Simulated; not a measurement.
BeTe, response to strain

Consider BeTe in the zinc blende structure (space group F-43m, No. 216; a = 5.664 Å). Axes: x, y, z lie along the cube axes.

Strains are applied to the cell and any free atomic positions relax; under biaxial strain the out-of-plane vector relaxes too.

Levels (PAW): PBE (420 eV, scalar-relativistic without spin-orbit coupling); r2SCAN (500 eV, spin-orbit coupling left out); HSE06 (420 eV, no SOC); PBE+SOC (420 eV, with spin-orbit coupling).

Band gaps by level, all at the geometries relaxed with PBE:

```tsv
case	PBE	r2SCAN	HSE06	PBE+SOC
base	2.03 eV	2.38 eV	2.70 eV	1.74 eV
biaxial strain −2.63 %, plane normal [001], relaxed out of plane	1.75 eV	2.10 eV	2.41 eV	1.46 eV
biaxial strain −0.36 %, plane normal [001], relaxed out of plane	1.99 eV	2.35 eV	2.66 eV	1.70 eV
biaxial strain +1.38 %, plane normal [001], relaxed out of plane	1.89 eV	(withheld)	(withheld)	1.63 eV
uniaxial strain ε_zz = +2.83 %	1.98 eV	2.33 eV	2.66 eV	1.69 eV
uniaxial strain ε_zz = +5.20 %	1.95 eV	2.30 eV	(withheld)	1.66 eV
```

**Question.** What belongs in the blanks?

**Answer.** 
- biaxial strain +1.38 %, plane normal [001], relaxed out of plane, r2SCAN: 2.23 eV
- biaxial strain +1.38 %, plane normal [001], relaxed out of plane, HSE06: 2.55 eV
- uniaxial strain ε_zz = +5.20 %, HSE06: 2.62 eV

Single points use the geometry relaxed with PBE. HSE06 gaps are upper bounds (no full band path). The spin-orbit shifts are approximate. With Te present, leaving out spin-orbit coupling can change the band edges. Stability against distortions was not tested.
